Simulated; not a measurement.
Start of a relaxation of (Ti,Hf)Si2 alloy cell Hf3TiSi8 (ZrSi2 (C49) type start), prepared with a machine-learned potential:

```xyz
48
Lattice="5.4618 7.3417 -0.0057 5.4368 -7.3199 -3.6081 -1.8092 7.3389 -7.2490" Properties=species:S:1:pos:R:3 pbc="T T T"
Hf     5.4696     8.9328    -4.5320
Hf     3.6412     1.5205    -4.5241
Hf     3.6541     1.5301    -0.9319
Ti     5.4768    -5.7383    -4.5010
Hf     3.6629     1.5162    -8.1049
Ti     7.2616     1.5427    -4.5274
Hf     5.4532     8.8763    -8.1672
Hf     7.2445     1.5624    -8.1314
Hf     5.4745     5.8129    -9.9688
Hf     3.6193    13.1790    -6.3872
Ti     3.5896    -1.5670    -6.3445
Hf     5.4373     5.8263    -6.3113
Hf     5.4502     5.8359    -2.7190
Hf     1.8291     5.8190    -6.3249
Ti     1.8298     5.8137    -2.7157
Hf     3.6218    -1.5764    -2.7111
Si     5.4239    -0.8074    -8.0907
Si     3.5952     6.6613    -4.4535
Si     9.0067    -0.6546    -4.5732
Si     5.4122    -0.9192    -4.5826
Si     3.6360     6.6038    -8.1634
Si     7.3028     6.5835    -4.5393
Si     1.8143    -0.7370    -0.9051
Si     7.2893     6.6129    -8.1502
Si    -0.0071     8.0823    -6.3419
Si     3.6462     8.0915    -6.3287
Si     3.6792     8.2755    -2.6605
Si     5.5214     0.6910    -6.2780
Si     5.4962     0.6950    -2.7896
Si     1.8153     0.7516    -6.3323
Si     1.7886     0.7728    -2.7038
Si     7.2951     8.1827   -10.0095
Si     5.4285     3.7054    -8.1460
Si     9.0615     3.7317    -8.1234
Si     3.6300    -3.7409    -4.5466
Si     5.4722     3.6560    -4.5246
Si     5.4530     3.6853    -0.9177
Si     1.8278     3.7192    -4.4724
Si     7.2254    -3.6395    -4.5682
Si     1.8349     3.6468    -8.1296
Si     5.4473    11.0485    -6.3625
Si     3.6384     3.6711    -6.3254
Si     3.6192     3.7004    -2.7185
Si    -0.0004     3.7555    -2.6907
Si     3.6575     3.6437    -9.9768
Si     7.3028     3.6760    -6.2829
Si     7.2636     3.6372    -2.7707
Si     1.8537    10.9899    -6.3461
```

All values below come from PBE (plane waves to 420 eV, PAW). Spin–orbit coupling is left out; the runs are not spin-polarised. Its k-point mesh 4×4×4, Fermi–Dirac width 0.05 eV.

Held fixed: nothing of the cell; free forces relaxed under 0.03 eV/Å.

Question: What does it relax into, and how much energy is released?

Answer: The energy falls by 0.476 eV, and the end has space group P-1.

```xyz
48
Lattice="5.4829 7.1843 -0.0021 5.4765 -7.1787 -3.6388 -1.8224 7.1826 -7.2808" Properties=species:S:1:pos:R:3 pbc="T T T"
Hf     5.4739     8.7021    -4.5413
Hf     3.6486     1.5024    -4.5422
Hf     3.6617     1.5043    -0.9268
Ti     5.4813    -5.6407    -4.5571
Hf     3.6595     1.4915    -8.1743
Ti     7.3110     1.5310    -4.5586
Hf     5.4935     8.6788    -8.1951
Hf     7.3047     1.5093    -8.1877
Hf     5.4860     5.6820   -10.0139
Hf     3.6547    12.8785    -6.3885
Ti     3.6490    -1.5349    -6.3615
Hf     5.4750     5.6831    -6.3552
Hf     5.4880     5.6850    -2.7398
Hf     1.8207     5.6912    -6.3677
Ti     1.8256     5.6564    -2.7233
Hf     3.6627    -1.5147    -2.7406
Si     5.4741    -0.8240    -8.1337
Si     3.6130     6.4033    -4.4971
Si     9.0896    -0.7682    -4.5850
Si     5.4929    -0.8548    -4.6062
Si     3.6588     6.4087    -8.2015
Si     7.3469     6.3734    -4.5662
Si     1.8157    -0.7658    -0.9182
Si     7.3429     6.3903    -8.1803
Si    -0.0287     7.9797    -6.3824
Si     3.6554     7.9613    -6.3612
Si     3.6437     8.0422    -2.6757
Si     5.5236     0.7769    -6.3358
Si     5.5236     0.7841    -2.7848
Si     1.8381     0.7689    -6.3616
Si     1.7898     0.8140    -2.7157
Si     7.3166     8.0153   -10.0678
Si     5.4805     3.5917    -8.1836
Si     9.1305     3.6324    -8.1637
Si     3.6569    -3.6277    -4.5712
Si     5.5051     3.5589    -4.5522
Si     5.4829     3.5898    -0.9211
Si     1.8228     3.6224    -4.5218
Si     7.2842    -3.5939    -4.5741
Si     1.8301     3.5880    -8.1912
Si     5.4841    10.7820    -6.3715
Si     3.6537     3.5976    -6.3608
Si     3.6316     3.6286    -2.7298
Si    -0.0032     3.6309    -2.7087
Si     3.6603     3.5589   -10.0379
Si     7.3290     3.6026    -6.3466
Si     7.3138     3.5650    -2.7602
Si     1.8337    10.7782    -6.3792
```
